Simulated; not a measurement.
**ZrO2: point defects**

Take a 12-atom supercell of ZrO$_{2}$ (space group P4_2/nmc, No. 137; a = 3.621 Å, c = 5.283 Å) at its relaxed geometry as the base.

One neutral defect a cell, atoms relaxed at fixed cell.

All numbers come from PBE/PAW, no spin-orbit coupling.

| case | largest displacement of a host atom from its site in the perfect cell | pressure |
|---|---|---|
| perfect supercell | – | 0.0 GPa |
| Cr on a Zr site | 0.35 Å | -8.7 GPa |
| H interstitial (started 1.90 Å from the nearest host atom), symmetric start | 0.15 Å | 1.6 GPa |
| Zr vacancy | 0.33 Å | -2.2 GPa |
| Zr on a O site (antisite) | ___ | ___ |
| O vacancy | 0.15 Å | -2.2 GPa |

Q: Some entries are withheld; estimate them.

A: 
- Zr on a O site (antisite), largest displacement of a host atom from its site in the perfect cell: 1.39 Å
- Zr on a O site (antisite), pressure: 21.5 GPa

In so small a cell the defect repeats every few ångströms: this is an ordered compound, not a dilute defect. The mesh was chosen for an insulator and is coarse for the gapless case. Defects with a symmetric start kept the site's symmetry and may sit on a saddle; the others started slightly shaken. Seeded moments were not kept for Zr on a O site (antisite) and O vacancy. No Hubbard U is applied and the magnetic state is the run's own (Zr3CrO8 magnetic); other magnetic orders, which need larger cells, were not tried and can change the gap. This is not the structure that ZrO2 has at room temperature and ambient pressure.
